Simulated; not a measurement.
## TaN: x(Bi) = 0.25, 8 atoms, Cm

Start from TaN (space group P-6m2, No. 187; a = 2.924 Å, c = 2.871 Å).

The other end (x = 1) is TaBi (space group P-6m2, No. 187; a hypothetical phase, not in the database extracts checked): 22.13 Å³/atom, gap zero; this end may not be an ambient phase.

One thing is altered: Bi replaces 25.0 % of the N, ordered in a cell of 8 atoms (starting symmetry Cm) and fully relaxed.

Calculations: DFT with PBEsol, PAW potentials and a 420 eV plane-wave cutoff, no spin-orbit coupling, earlier PAW set. k-mesh 17×17×5 (Γ-centred); smearing 0.05 eV (Fermi–Dirac), for the changed cell.

```json
[
 {"quantity": "volume per atom", "base": "10.63 Å³", "changed": "14.44 Å³", "shift": "+3.816 Å³"},
 {"quantity": "density", "base": "15.23 g/cm³", "changed": "14.01 g/cm³", "shift": "-1.22 g/cm³"},
 {"quantity": "shortest interatomic distance", "base": "2.216 Å", "changed": "2.133 Å", "shift": "-0.083 Å"},
 {"quantity": "band gap", "base": "zero", "changed": "zero", "shift": "–"},
 {"quantity": "mixing energy (to 0.01 eV only: unlike meshes or grids) (against an end that may be hypothetical)", "base": "–", "changed": "+0.18 eV/atom", "shift": "–"},
 {"quantity": "deviation of the volume from the linear (Vegard-type) interpolation", "base": "–", "changed": "+7.0 %", "shift": "–"}
]
```

Final structure:

```
CELL_PARAMETERS angstrom
      3.69836    -1.46549     0.00000
      3.69836     1.46549     0.00000
     -0.39057     0.00000    10.65882
ATOMIC_POSITIONS crystal
  Ta 0.13562 0.13562 0.92571
  Ta 0.86580 0.86580 0.10788
  Ta 0.59520 0.59520 0.28802
  Ta 0.40145 0.40145 0.74342
  N  0.57817 0.57817 0.07852
  N  0.31027 0.31027 0.24944
  Bi 0.10008 0.10008 0.54025
  N  0.84675 0.84675 0.90009
```

These are small ordered cells, not random alloys; other orderings at the same x differ. Spin-orbit coupling, missing from the scalar runs, can matter with Bi and Ta. Stability against distortions was not tested. All final runs are without spin polarisation. Under x(Bi) = 0.25, 8 atoms, Cm the cell changed shape so far that it is another structure. This is not the structure that TaN has at room temperature and ambient pressure.
